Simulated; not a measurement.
## Short convergence ladders for the (111) slab of HfO2 (cut from a parent of space group no. 225; 9 atoms in the cell)

```yaml
crystal:
  lattice:
    - [3.58133, 0.00000, 0.00000]
    - [1.79066, 3.10152, 0.00000]
    - [0.00000, 0.00000, 21.31030]
  atoms:
    - { symbol: Hf, position: [0.66667, 0.66667, 0.36278] }
    - { symbol: Hf, position: [0.00000, 0.00000, 0.50000] }
    - { symbol: Hf, position: [0.33333, 0.33333, 0.63722] }
    - { symbol: O, position: [0.33333, 0.33333, 0.32848] }
    - { symbol: O, position: [0.00000, 0.00000, 0.39709] }
    - { symbol: O, position: [0.66667, 0.66667, 0.46570] }
    - { symbol: O, position: [0.33333, 0.33333, 0.53431] }
    - { symbol: O, position: [0.00000, 0.00000, 0.60291] }
    - { symbol: O, position: [0.66667, 0.66667, 0.67152] }
```

Base method: PBE (plane waves, PAW).

Base settings: basis.ecutwfc = 420 eV; kpoints.mp_grid.grid = 7 7 1; hamiltonian.xc = pbe; hamiltonian.pseudopotentials = {kind: paw} (the program's default PAW files); scf.occupations.method = fermi_dirac; scf.occupations.width = 0.02 eV.

The count of work is k-points × plane waves × bands × iterations; it is no time. 

**The k-point mesh**

Only quantities that move along the ladder and can be compared are tabulated.

```tsv
kpoints.mp_grid.grid	free energy less the last step's (meV/atom)	largest difference of a force vector from the last step's (eV/Å)	gap on the mesh (eV)	count of work / last
2 2 1	81.54	0.349	4.121	0.045
3 3 1	1.88	0.043	4.428	0.068
4 4 1	0.17	0.004	4.220	0.091
5 5 1	0.01	0.000	4.291	0.11
6 6 1	0.02	0.000	4.220	0.16
7 7 1	0.06	0.000	4.257	0.18
8 8 1	-0.02	0.000	4.220	0.23
9 9 1	0.00	0.000	4.243	0.27
11 11 1	0.02	0.000	4.235	0.36
12 12 1	0.03	0.000	4.220	0.43
14 14 1	0.00	0.000	4.220	0.55
17 17 1	-0.01	0.000	4.227	0.75
20 20 1	0.00	0.000	4.220	1.0
```

Coarsest kpoints.mp_grid.grid that holds the free energy within 0.5 meV/atom of the last step, with all finer ones: 4 4 1, at 0.091 of the last step's count of work; the step before is off by 1.9 meV/atom.

Coarsest kpoints.mp_grid.grid that holds the forces within 0.01 eV/Å of the last step, with all finer ones: 4 4 1, at 0.091 of the last step's count of work; the step before is off by 0.043 eV/Å.

The gap on the mesh jumps up and down from mesh to mesh; it is no smooth measure of convergence.

**The depth of the slab**

On a (111) slab of HfO2 (cut from a parent of space group no. 225; 3 atoms in the cell), and deeper slabs.

Surface energy = (E_slab − N e_bulk)/2A, with e_bulk from the bulk crystal on its finest mesh (328 k-points); errors per atom of slab and bulk, whose meshes differ, grow with N. The bulk cell stands at 5.0 GPa at this level, so the slab is strained in the plane.

The mesh stays at the base's, so the ladder's end is converged at best in this setting alone.

Only quantities that move along the ladder and can be compared are tabulated.

```tsv
atoms	unrelaxed surface energy (J/m²)	gap on the mesh (eV)	count of work / last
3	1.050	3.602	0.029
6	0.844	4.405	0.079
9	0.854	4.257	0.14
12	0.854	4.162	0.21
15	0.853	4.095	0.29
18	0.853	4.054	0.43
21	0.854	4.028	0.55
24	0.854	4.011	0.69
30	0.853	3.988	1.0
```

State of the gap on the mesh at the end of the ladder: still drifting one way, by 0.041 eV over the last two steps, so the last step is no safe reference.

Smallest size that holds the unrelaxed surface energy within 0.1 J/m² of the last step, with all finer ones: 6, at 0.079 of the last step's count of work; the step before is off by 0.20 J/m².

On the base run: the starting cell has typed, rounded lattice constants, without a prior relaxation at this level. The slab is cut from that crystal, and its faces are unrelaxed. Its lattice was rescaled by up to half a per cent. Spin-orbit coupling is off. Spin polarisation is off, though cut faces can carry moments; a gap of a slab can lie between surface states.

Keys are those of the program.
